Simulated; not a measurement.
The starting structures come from a database of crystals and need not be the phases stable at ambient conditions.

 Where the default PAW files enter, the runs use the earlier of the program's two default sets.

Data:

```yaml
crystal:
  lattice:
    - [3.38795, 0.00000, 0.00000]
    - [0.00000, 5.63274, 0.00000]
    - [0.00000, 0.00000, 6.58922]
  atoms:
    - { symbol: Zr, position: [0.75000, 0.75154, 0.10842] }
    - { symbol: Zr, position: [0.25000, 0.24846, 0.89158] }
    - { symbol: Zr, position: [0.25000, 0.74846, 0.60842] }
    - { symbol: Zr, position: [0.75000, 0.25154, 0.39158] }
    - { symbol: O, position: [0.25000, 0.97802, 0.34076] }
    - { symbol: O, position: [0.75000, 0.02198, 0.65924] }
    - { symbol: O, position: [0.75000, 0.52198, 0.84076] }
    - { symbol: O, position: [0.25000, 0.47802, 0.15924] }
    - { symbol: O, position: [0.25000, 0.86074, 0.92350] }
    - { symbol: O, position: [0.75000, 0.13926, 0.07650] }
    - { symbol: O, position: [0.75000, 0.63926, 0.42350] }
    - { symbol: O, position: [0.25000, 0.36074, 0.57650] }
```

Space group of this cell: Pnma. The cell is taken as given; by r2SCAN its mean pressure is -9.1 GPa.

Calculation: r2SCAN (plane waves, PAW).

The current runs along the normal of the first two printed vectors; no spin-orbit coupling. Scaled by the factor s: the length along the current (ions clamped). Meshes 10×6×6 and 10×6 across the current in all rows.

```csv
s,mean pressure (GPa),band gap (eV)
0.97,-0.8,?
1.00,-9.1,3.37
1.03,-15.8,3.27
```

Q: Take the slope of the band gap against ln s from the two given rows, extrapolate to s = 0.97, and say what the run there gives.

A: Slope = (3.27 − 3.37) / ln 1.03 = -3.38 eV. The line gives 3.37 + (-3.38) × ln 0.97 = 3.47 eV. The run gives 3.48 eV, which is on the line within the rounding of the gaps.
